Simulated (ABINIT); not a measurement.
```xyz
3
Lattice="1.5929 -2.7590 0.0000 1.5929 2.7590 0.0000 0.0000 0.0000 3.5476" Properties=species:S:1:pos:R:3 pbc="T T T"
Zr     0.0000     0.0000     0.0500
B      1.5929     0.9197     1.7738
B      1.5929    -0.9197     1.7738
```

Computed with PBE, norm-conserving pseudopotentials (PseudoDojo nc-sr-05 PBE standard) (plane waves; ABINIT).

The set-up and first iterations of an ABINIT log for ZrB2 (P6mm, 3 atoms in the cell):

```
 Symmetries : space group P6 m m (#183); Bravais hP (primitive hexag.)

 -outvars: echo values of preprocessed input variables --------
            acell      6.0203839649E+00  6.0203839649E+00  6.7040869153E+00 Bohr
             ecut      3.79988025E+01 Hartree
              ixc     -101130
         kptrlatt        6    0    0      0    6    0      0    0    4
          kptrlen      2.68163477E+01
            natom           3
            nband          14
           nbdbuf           2
            ngfft          36      36      40
             nkpt          21
            nstep          50
             nsym          12
           ntypat           2
           occopt           3
            rprim      5.0000000000E-01 -8.6602540380E-01  0.0000000000E+00
                       5.0000000000E-01  8.6602540380E-01  0.0000000000E+00
                       0.0000000000E+00  0.0000000000E+00  1.0000000000E+00
          spgroup         183
           tolwfr      1.00000000E-16
           tsmear      3.67493000E-03 Hartree
            typat      1  2  2
             xred      0.0000000000E+00  0.0000000000E+00  1.4094000000E-02
                       3.3333333333E-01  6.6666666667E-01  5.0000000000E-01
                       6.6666666667E-01  3.3333333333E-01  5.0000000000E-01
            znucl       40.00000    5.00000

== DATASET  1 ==================================================================

 Real(R)+Recip(G) space primitive vectors, cartesian coordinates (Bohr,Bohr^-1):
 R(1)=  3.0101920 -5.2138055  0.0000000  G(1)=  0.1661024 -0.0958992  0.0000000
 R(2)=  3.0101920  5.2138055  0.0000000  G(2)=  0.1661024  0.0958992  0.0000000
 R(3)=  0.0000000  0.0000000  6.7040869  G(3)=  0.0000000  0.0000000  0.1491627
 Unit cell volume ucvol=  2.1043533E+02 bohr^3
 Angles (23,13,12)=  9.00000000E+01  9.00000000E+01  1.20000000E+02 degrees

 getcut: wavevector=  0.0000  0.0000  0.0000  ngfft=  36  36  40
         ecut(hartree)=     37.999   => boxcut(ratio)=   2.15016

12 -101130 2 -1 1622                          pspcod,pspxc,lmax,lloc,mmax
     nproj     2     2     2

12 -101130 1 -1 1534                          pspcod,pspxc,lmax,lloc,mmax
     nproj     2     2     0

   4.60361415E+02                                ecore*ucvol(ha*bohr**3)

_setup2: Arith. and geom. avg. npw (full set) are    2354.604    2354.586
--- !BeginCycle
solver: {iscf: 7, nstep: 50, nline: 4, wfoptalg: 0, }
tolerances: {tolwfr: 1.00E-16, }
...

     iter   Etot(hartree)      deltaE(h)  residm     vres2
 ETOT  1  -56.521927362419    -5.652E+01 5.017E-02 5.883E+02
 ETOT  2  -56.580946233384    -5.902E-02 1.183E-02 2.444E+02
 ETOT  3  -56.612554235944    -3.161E-02 2.589E-03 4.635E-01
 ETOT  4  -56.612666894556    -1.127E-04 1.952E-03 1.457E-02
 ETOT  5  -56.612668813906    -1.919E-06 4.974E-04 1.408E-04
```

Q: Will this run converge, and how will it end?

A: The run ended unconverged after 50 iterations. Only the wavefunction residual misses its very tight threshold, and narrowly: 2.073E-16 against 1.000E-16. The total energy no longer changes in any printed digit over the last iterations, so it is usable all the same. The log goes on:

```
   [... 41 lines left out ...]
 ETOT 47  -56.612668840190    -6.395E-14 1.623E-15 1.331E-20
 ETOT 48  -56.612668840190    -8.527E-14 7.643E-16 1.768E-20
 ETOT 49  -56.612668840190     9.948E-14 4.399E-16 8.463E-21
 ETOT 50  -56.612668840190    -1.918E-13 2.073E-16 7.984E-21

 Cartesian components of stress tensor (hartree/bohr^3)
  sigma(1 1)=  6.78843266E-05  sigma(3 2)=  0.00000000E+00
  sigma(2 2)=  6.78843262E-05  sigma(3 1)=  0.00000000E+00
  sigma(3 3)=  7.97281108E-05  sigma(2 1)=  0.00000000E+00
 scprqt:  WARNING -
  nstep=   50 was not enough SCF cycles to converge;
  maximum residual=  2.073E-16 exceeds tolwfr=  1.000E-16

 ----iterations are completed or convergence reached----

 reduced coordinates (array xred) for    3 atoms
       0.000000000000      0.000000000000      0.014094000000
       0.333333333333      0.666666666667      0.500000000000
       0.666666666667      0.333333333333      0.500000000000
 cartesian forces (eV/Angstrom) at end:
    1     -0.00000000000000    -0.00000000000000    -0.61577349306300
    2      0.00000000000000     0.00000000000000     0.30788674653150
    3     -0.00000000000000     0.00000000000000     0.30788674653150
 frms,max,avg= 2.5138848E-01 6.1577349E-01   0.000E+00  0.000E+00  2.001E-08 e/A
 length scales=  6.020383964927  6.020383964927  6.704086915332 bohr
              =  3.185849981200  3.185849981200  3.547650000000 angstroms
   [... lines left out ...]
 Fermi (or HOMO) energy (hartree) =   0.44080   Average Vxc (hartree)=  -0.46213
   [... lines left out ...]
internal            : -5.66120703102046E+01
'-kT*entropy'       : -5.98529985124189E-04
total_energy        : -5.66126688401897E+01
total_energy_eV     : -1.54050906314946E+03
band_energy         : -3.22486704964910E+00
...

-Cartesian components of stress tensor (GPa)         [Pressure= -2.1134E+00 GPa]
- sigma(1 1)=  1.99722551E+00  sigma(3 2)=  0.00000000E+00
- sigma(2 2)=  1.99722549E+00  sigma(3 1)=  0.00000000E+00
- sigma(3 3)=  2.34568161E+00  sigma(2 1)=  0.00000000E+00

 Calculation completed.
```

The starting cell has typed, rounded lattice constants, without a prior relaxation at this level. Its lattice was rescaled by up to half a per cent. One atom was moved a little off its site on purpose.

The run was DFT, PBE, plane waves, norm-conserving pseudopotentials (PseudoDojo nc-sr-05 PBE standard). Main settings of its input:

* **pseudos**: [Zr.upf, B.upf]
* **ecut**: 1034 eV
* **occopt**: 3
* **tsmear**: 0.00367493 Ha
* **ngkpt**: 6 6 4
* **nshiftk**: 1
* **shiftk**: 0 0 0
* **potentials**: PseudoDojo nc-sr-05 PBE standard
* **nband**: 14
* **kptopt**: 1
* **nstep**: 50
* **tolwfr**: 1e-16 Ha2
